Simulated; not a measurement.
**SnTe: response to strain**

Start from SnTe in the rock salt structure (space group Fm-3m, No. 225; a = 6.4093 Å). Axes: x, y, z lie along the cube axes.

Strains are applied to the cell and any free atomic positions relax.

The values are results of an electronic-structure code, PBE, PAW, cutoff 420 eV, no SOC, earlier PAW set, not measurements.

Candidates:
(a) uniaxial strain ε_zz = +0.88 %
(b) isotropic strain +0.17 %
(c) uniaxial strain ε_yy = +3.70 %

Notes on the quantities. energy relative to the base: free energy F.

### Question
Order them by energy relative to the base, lowest first.

### Answer
(b) isotropic strain +0.17 % (+0.1 meV/atom), (a) uniaxial strain ε_zz = +0.88 % (+0.9 meV/atom), (c) uniaxial strain ε_yy = +3.70 % (+14 meV/atom)

No phonon test of stability was made.
